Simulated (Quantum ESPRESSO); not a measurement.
Input and output of a self-consistent single point for the (001) slab of CsPbBr3 (cut from a parent of space group no. 221; 10 atoms in the cell) (Quantum ESPRESSO).

Level of theory: vdW-DF2, PseudoDojo standard norm-conserving (PBE) pseudopotentials (plane waves; Quantum ESPRESSO).

```
CsPbBr3
1.0
    5.88914     0.00000     0.00000
    0.00000     5.88914     0.00000
    0.00000     0.00000    24.92290
Cs Pb Br
2 2 6
Direct
  0.00000   0.00000   0.44033
  0.00000   0.00000   0.67901
  0.50000   0.50000   0.32099
  0.50000   0.50000   0.55967
  0.50000   0.50000   0.44033
  0.00000   0.50000   0.32099
  0.50000   0.00000   0.32099
  0.50000   0.50000   0.67901
  0.00000   0.50000   0.55967
  0.50000   0.00000   0.55967
```

Reference input (self-consistent single point, DFT, PBE, plane waves, PseudoDojo standard norm-conserving (PBE) pseudopotentials): ecutwfc = 65 Ry; occupations = smearing; smearing = methfessel-paxton; degauss = 0.0099958 Ry; mixing_mode = local-TF; potentials = {Cs: Cs.upf, Pb: Pb.upf, Br: Br.upf}; K_POINTS = automatic 3 3 1 0 0 0; conv_thr = 1e-11 Ry; mixing_beta = 0.3. This run's input differs from it in these lines:

```diff
@@ -17,2 +17,3 @@
   degauss = 0.0099958
+  input_dft = 'vdw-df2'
 /
```

Output (repeated stretches shortened):

```
     Self-consistent Calculation

     iteration #  1     ecut=    65.00 Ry     beta= 0.30

     Threshold (ethr) on eigenvalues was too large:
     Diagonalizing with lowered threshold

     total energy              =    -567.29453982 Ry
     estimated scf accuracy    <       0.36650629 Ry

     iteration #  2     ecut=    65.00 Ry     beta= 0.30

     negative rho (up, down):  3.511E-05 0.000E+00

     total energy              =    -567.18100127 Ry
     estimated scf accuracy    <       0.22980707 Ry

     iteration #  3     ecut=    65.00 Ry     beta= 0.30

     total energy              =    -567.21689263 Ry
     estimated scf accuracy    <       0.02119231 Ry

   [... 30 blocks of this kind left out ...]

     iteration # 34     ecut=    65.00 Ry     beta= 0.30

     negative rho (up, down):  1.008E-07 0.000E+00

     total energy              =    -567.21493923 Ry
     estimated scf accuracy    <          1.3E-11 Ry

     iteration # 35     ecut=    65.00 Ry     beta= 0.30
     End of self-consistent calculation

     the Fermi energy is    -0.2766 ev

!    total energy              =    -567.21493923 Ry
     estimated scf accuracy    <          5.3E-12 Ry
     smearing contrib. (-TS)   =       0.00000000 Ry
     internal energy E=F+TS    =    -567.21493923 Ry

     convergence has been achieved in  35 iterations

     Forces acting on atoms (cartesian axes, Ry/au):

     atom    1 type  1   force =     0.00000000    0.00000000   -0.00463876
     atom    2 type  1   force =     0.00000000    0.00000000   -0.01467302
     atom    3 type  2   force =     0.00000000    0.00000000   -0.00352061
     atom    4 type  2   force =     0.00000000    0.00000000    0.00973055
     atom    5 type  3   force =     0.00000000    0.00000000   -0.01892093
   [... lines left out ...]

     Total force =     0.035417     Total SCF correction =     0.000006

          total   stress  (Ry/bohr**3)                   (kbar)     P=        5.79
   0.00004756   0.00000000   0.00000000            7.00        0.00        0.00
   0.00000000   0.00004756   0.00000000            0.00        7.00        0.00
   0.00000000   0.00000000   0.00002288            0.00        0.00        3.37

   JOB DONE.
```

The run converged in 35 iterations. Against the reference run the largest force goes from 0.493 to 0.589 eV/Å and the gap on the mesh goes from 3.112 to 3.023 eV. Both gaps are much too wide: the band edges of cubic CsPbBr3 lie at R, which falls on the zone corner M of this slab, and the Γ-centred 3 × 3 × 1 mesh has no point there.

The starting cell comes from a database of computed structures (which also holds hypothetical and non-ambient phases and stackings), without a prior relaxation at this level. The slab is cut from that crystal, and its faces are unrelaxed. Its lattice was rescaled in the plane by a random factor within 2.5 % of one. Spin-orbit coupling is off. Spin polarisation is off, though cut faces can carry moments; a gap of a slab can lie between surface states. The two faces of this cut differ, and no dipole correction was used.

Cost on one core of a shared machine: roughly 20 min.
